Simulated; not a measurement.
Base system: AlN in the zinc blende structure (space group F-43m, No. 216; a = 4.3698 Å).

Structures relaxed with r2SCAN/PAW, no spin-orbit coupling.

Base:

Simulated powder pattern, Cu Kα1, λ = 1.54056 Å (kinematic, ideal powder, no thermal factors, no anomalous dispersion; the 14 strongest lines at most, above 2 %, up to 2θ = 90°):

```
2θ (°)  I/Imax (%)    hkl
------  ----------  -----
35.55          100  (111)
41.29           11  (200)
59.81           49  (220)
71.55           33  (311)
75.27          3.5  (222)
89.67          7.3  (400)
```

The change: Ga replaces 75.0 % of the Al, ordered in a cell of 8 atoms (starting symmetry R3m) and fully relaxed.

Starting cell:

```xyz
8
Lattice="-2.2333 0.0000 -2.2333 -2.2333 2.2333 0.0000 4.4665 6.6998 -6.6998" Properties=species:S:1:pos:R:3 pbc="T T T"
N     -3.3499     3.3499    -3.3499
N      1.1166     3.3499    -3.3499
N      1.1166     5.5831    -5.5831
N      1.1166     7.8164    -7.8164
Ga     0.0000     0.0000     0.0000
Ga     0.0000     2.2333    -2.2333
Al     0.0000     4.4665    -4.4665
Ga     0.0000     6.6998    -6.6998
```

Q: Predict the new powder pattern.

A: 
Simulated powder pattern, Cu Kα1, λ = 1.54056 Å (kinematic, ideal powder, no thermal factors, no anomalous dispersion; the 14 strongest lines at most, above 2 %, up to 2θ = 90°):

```tsv
2θ (°)	d (Å)	I/Imax (%)	hkl
8.56	10.316	16	(003)
17.18	5.158	4.3	(006)
25.89	3.439	2.3	(009)
32.85	2.724	3.0	(101)
33.24	2.693	2.8	(012)
34.76	2.579	100	(104)
35.87	2.502	2.6	(015)
40.36	2.233	30	(018)
58.39	1.579	43	(110)
69.78	1.347	36	(024)
73.37	1.289	7.2	(208)
87.24	1.117	6.3	(0 2 16)
```

The indices refer to each structure's own conventional cell; one index is shown for lines that coincide. The space group is now R3m (No. 160).

Each cell is one ordered arrangement of few atoms, which overstates ordering effects compared with a random alloy. No phonon test of stability was made. This is not the structure that AlN has at room temperature and ambient pressure.
